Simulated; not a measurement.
Data:

```xyz
3
Lattice="3.7198 0.0000 0.0000 -1.8599 3.2215 0.0000 0.0000 0.0000 4.6119" Properties=species:S:1:pos:R:3 pbc="T T T"
Pt     0.0000     0.0000     0.0000
Se     0.0000     2.1476     1.2660
Se     1.8599     1.0738     3.3459
```

No spin polarisation.

The values are results of PBEsol-D3(BJ), no spin-orbit coupling, not measurements. k-mesh 18×18×13 (Γ-centred); smearing 0.1 eV (Fermi–Dirac).

### Question
Predict the space group, band gap and pressure.

### Answer
The space group is P-3m1 (No. 164), the band gap comes out as zero and the pressure (mean of the normal stresses, compression positive) is 1.6 GPa.

The cells carry an imposed strain or load. Stability against distortions was not tested. The final runs are not spin-polarised. The cell was made from PtSe$_{2}$ in the CdI2 type structure (space group P-3m1, No. 164; layered) by this change: isotropic strain −0.50 %.
